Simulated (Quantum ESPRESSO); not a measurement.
## Quantum ESPRESSO run on SrCuGe (P-6m2, 3 atoms in the cell): self-consistent single point

Computed with PBEsol, PSlibrary PAW (PBE) pseudopotentials (plane waves; Quantum ESPRESSO).

This input was run:

```fortran
&CONTROL
   calculation = 'scf'
   prefix = 'scf'
   outdir = './tmp/'
   pseudo_dir = './'
   tprnfor = .true.
   tstress = .true.
/
&SYSTEM
   ibrav = 4
   A = 4.154059718
   C = 4.670230000
   nat = 3
   ntyp = 3
   ecutwfc = 50
   ecutrho = 350
   occupations = 'smearing'
   smearing = 'mp'
   degauss = 0.0073499
   input_dft = 'pbesol'
/
&ELECTRONS
   conv_thr = 1.0d-9
/
ATOMIC_SPECIES
Sr    87.6200  Sr.pbe-spn-kjpaw_psl.1.0.0.UPF
Cu    63.5460  Cu.pbe-dn-kjpaw_psl.1.0.0.UPF
Ge    72.6300  Ge.pbe-n-kjpaw_psl.1.0.0.UPF
ATOMIC_POSITIONS {crystal}
Sr    0.666666667    0.333333333    0.000000000
Cu    0.000000000    0.000000000    0.500000000
Ge    0.333333333    0.666666667    0.500000000
K_POINTS {automatic}
7 7 6  0 0 0
```

The program printed (abridged):

```
     file Sr.pbe-spn-kjpaw_psl.1.0.0.UPF: wavefunction(s)  4P renormalized
     file Cu.pbe-dn-kjpaw_psl.1.0.0.UPF: wavefunction(s)  4S 3D renormalized
     G-vector sticks info
     --------------------
     sticks:   dense  smooth     PW     G-vecs:    dense   smooth      PW
     Sum        1495     847    253                52187    22593    3597

     bravais-lattice index     =            4
     lattice parameter (alat)  =       7.8500  a.u.
     unit-cell volume          =     470.9892 (a.u.)^3
     number of atoms/cell      =            3
     number of atomic types    =            3
     number of electrons       =        25.00
     number of Kohn-Sham states=           17
     kinetic-energy cutoff     =      50.0000  Ry
     charge density cutoff     =     350.0000  Ry
     scf convergence threshold =      1.0E-09
     mixing beta               =       0.7000
     number of iterations used =            8  plain     mixing
     Exchange-correlation= PBESOL
                           (   1   4  10   8   0   0   0)

     crystal axes: (cart. coord. in units of alat)
               a(1) = (   1.000000   0.000000   0.000000 )
               a(2) = (  -0.500000   0.866025   0.000000 )
               a(3) = (   0.000000   0.000000   1.124257 )

     reciprocal axes: (cart. coord. in units 2 pi/alat)
               b(1) = (  1.000000  0.577350 -0.000000 )
               b(2) = (  0.000000  1.154701  0.000000 )
               b(3) = (  0.000000 -0.000000  0.889476 )

     ./Sr.pbe-spn-kjpaw_psl.1.0.0.UPF
     Pseudo is Projector augmented-wave + core cor, Zval = 10.0
     Shape of augmentation charge: PSQ
     Using radial grid of 1221 points,  6 beta functions with:
     Q(r) pseudized with 0 coefficients

     ./Cu.pbe-dn-kjpaw_psl.1.0.0.UPF
     Pseudo is Projector augmented-wave + core cor, Zval = 11.0
     Shape of augmentation charge: PSQ
     Using radial grid of 1199 points,  6 beta functions with:
     Q(r) pseudized with 0 coefficients

     ./Ge.pbe-n-kjpaw_psl.1.0.0.UPF
     Pseudo is Projector augmented-wave + core cor, Zval =  4.0
     Shape of augmentation charge: PSQ
     Using radial grid of 1207 points,  4 beta functions with:
     Q(r) pseudized with 0 coefficients

     atomic species   valence    mass     pseudopotential
     Sr               10.00    87.62000     Sr( 1.00)
     Cu               11.00    63.54600     Cu( 1.00)
     Ge                4.00    72.63000     Ge( 1.00)

     12 Sym. Ops. (no inversion) found

   Cartesian axes

     site n.     atom                  positions (alat units)
         1        Sr     tau(   1) = (   0.5000000   0.2886751   0.0000000  )
         2        Cu     tau(   2) = (   0.0000000   0.0000000   0.5621284  )
         3        Ge     tau(   3) = (  -0.0000000   0.5773503   0.5621284  )

     number of k points=    32  Methfessel-Paxton smearing, width (Ry)=  0.0073
                       cart. coord. in units 2pi/alat
        k(    1) = (   0.0000000   0.0000000   0.0000000), wk =   0.0068027
        k(    2) = (   0.0000000   0.0000000   0.1482461), wk =   0.0136054
        k(    3) = (   0.0000000   0.0000000   0.2964922), wk =   0.0136054
   [... 29 lines left out ...]

     Dense  grid:    52187 G-vectors     FFT dimensions: (  48,  48,  54)

     Smooth grid:    22593 G-vectors     FFT dimensions: (  36,  36,  40)

     Initial potential from superposition of free atoms

     starting charge      24.9916, renormalised to      25.0000

     Self-consistent Calculation

     iteration #  1     ecut=    50.00 Ry     beta= 0.70
     Davidson diagonalization with overlap
     ethr =  1.00E-02,  avg # of iterations =  5.8

     Threshold (ethr) on eigenvalues was too large:
     Diagonalizing with lowered threshold

     Davidson diagonalization with overlap
     ethr =  6.12E-04,  avg # of iterations =  2.4

     total energy              =    -627.90773708 Ry
     estimated scf accuracy    <       0.16824553 Ry

     iteration #  2     ecut=    50.00 Ry     beta= 0.70
     Davidson diagonalization with overlap
     ethr =  6.73E-04,  avg # of iterations =  2.6

     total energy              =    -627.90720635 Ry
     estimated scf accuracy    <       0.80152929 Ry

     iteration #  3     ecut=    50.00 Ry     beta= 0.70
     Davidson diagonalization with overlap
     ethr =  6.73E-04,  avg # of iterations =  2.0

     total energy              =    -628.00878736 Ry
     estimated scf accuracy    <       0.00774184 Ry

   [... 5 blocks of this kind left out ...]

     iteration #  9     ecut=    50.00 Ry     beta= 0.70
     Davidson diagonalization with overlap
     ethr =  1.04E-10,  avg # of iterations =  2.2

     total energy              =    -628.01145702 Ry
     estimated scf accuracy    <          4.6E-09 Ry

     iteration # 10     ecut=    50.00 Ry     beta= 0.70
     Davidson diagonalization with overlap
     ethr =  1.85E-11,  avg # of iterations =  2.1

     End of self-consistent calculation

          k = 0.0000 0.0000 0.0000 (  2845 PWs)   bands (ev):

   -27.1783  -9.2120  -9.1679  -9.1679  -1.5804   4.1817   4.1817   4.6710
     4.9363   4.9363   7.2430   8.6674   8.8962   8.8962  10.3415  12.9164
    12.9164

          k = 0.0000 0.0000 0.1482 (  2804 PWs)   bands (ev):

   -27.1777  -9.2390  -9.1665  -9.1665  -1.4413   4.1744   4.1744   4.6617
     4.9304   4.9304   6.2559   9.0528   9.0528   9.6933  10.5749  11.8918
    11.8918

   [... 30 blocks of this kind left out ...]

     the Fermi energy is     7.7851 ev

!    total energy              =    -628.01145703 Ry
     estimated scf accuracy    <          1.2E-10 Ry
     smearing contrib. (-TS)   =      -0.00005491 Ry
     internal energy E=F+TS    =    -628.01140212 Ry

     The total energy is F=E-TS. E is the sum of the following terms:
     one-electron contribution =     -72.54797244 Ry
     hartree contribution      =      56.65048015 Ry
     xc contribution           =     -68.88020104 Ry
     ewald contribution        =    -117.79830396 Ry
     one-center paw contrib.   =    -425.43540482 Ry

     convergence has been achieved in  10 iterations

     Forces acting on atoms (cartesian axes, Ry/au):

     atom    1 type  1   force =     0.00000000    0.00000000    0.00000000
   [... zero for the other atoms too ...]

     Total force =     0.000000     Total SCF correction =     0.000000

          total   stress  (Ry/bohr**3)                   (kbar)     P=      -11.71
  -0.00007123  -0.00000000   0.00000000          -10.48       -0.00        0.00
  -0.00000000  -0.00007123   0.00000000           -0.00      -10.48        0.00
   0.00000000   0.00000000  -0.00009626            0.00        0.00      -14.16

   JOB DONE.
```

The run converged in 10 iterations.

The starting cell comes from a database of computed structures (which also holds hypothetical and non-ambient phases and stackings), without a prior relaxation at this level. Spin polarisation is off.

Cost on one core of a shared machine: roughly 50 s.
